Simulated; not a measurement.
Starting structure for S on the 1x1 (111) surface of fcc Rh, one in a 2x2 cell, started at the site 'bridge Rh-Rh (span 2.7 Å)'.

```yaml
crystal:
  lattice:
    - [5.41644, 0.00000, 0.00000]
    - [-2.70822, 4.69077, 0.00000]
    - [0.00000, 0.00000, 26.00000]
  atoms:
    - { symbol: Rh, position: [0.16667, 0.33333, 0.37435] }
    - { symbol: Rh, position: [0.16667, 0.83333, 0.37435] }
    - { symbol: Rh, position: [0.66667, 0.33333, 0.37435] }
    - { symbol: Rh, position: [0.66667, 0.83333, 0.37435] }
    - { symbol: Rh, position: [0.33333, 0.16667, 0.45810] }
    - { symbol: Rh, position: [0.33333, 0.66667, 0.45810] }
    - { symbol: Rh, position: [0.83333, 0.16667, 0.45810] }
    - { symbol: Rh, position: [0.83333, 0.66667, 0.45810] }
    - { symbol: Rh, position: [0.00000, 0.00000, 0.54190] }
    - { symbol: Rh, position: [0.00000, 0.50000, 0.54190] }
    - { symbol: Rh, position: [0.50000, 0.00000, 0.54190] }
    - { symbol: Rh, position: [0.50000, 0.50000, 0.54190] }
    - { symbol: Rh, position: [0.16667, 0.33333, 0.62565] }
    - { symbol: Rh, position: [0.16667, 0.83333, 0.62565] }
    - { symbol: Rh, position: [0.66667, 0.33333, 0.62565] }
    - { symbol: Rh, position: [0.66667, 0.83333, 0.62565] }
    - { symbol: S, position: [0.16667, 0.08333, 0.70796] }
```

All values below come from PBE (plane waves to 420 eV, PAW).

Set-up: 17 atoms, 6.5 Å thick at the start under the adsorbate (thin: gaps and levels are the slab's own); mesh 6x6x1; 0.1 eV smearing; dipole correction on; 8 atoms held, the rest relaxed; start symmetry kept, larger cells not searched; no spin, no spin-orbit, no U, no dispersion correction. Held atoms (counted from 1): 1, 2, 3, 4, 5, 6, 7, 8.

Task: Which atoms move most when this structure relaxes, how far, and what energy is gained?

Result: the energy falls by 1.31 eV. At the end it is bonded to 3 Rh. In PBE it is, or lies within 0.03 eV of, the lowest of the starts that converged. Moves over a fifth of the largest (Å, atoms counted from 1):

```json
[
 {"atom": "S17", "Δx": "-0.68", "Δy": "-0.39", "Δz": "-0.46"}
]
```

Path of the relaxation:

| step | E − E_final (eV) | largest force component (eV/Å) |
|---|---|---|
| 1 | 1.310 | 3.258 |
| 2 | 0.670 | 1.875 |
| 4 | 0.462 | 0.084 |
| 5 | 0.446 | 0.276 |
| 6 | 0.316 | 0.667 |
| 7 | 0.127 | 0.379 |
| 9 | 0.001 | 0.044 |
| 10 | 0.000 | 0.008 |
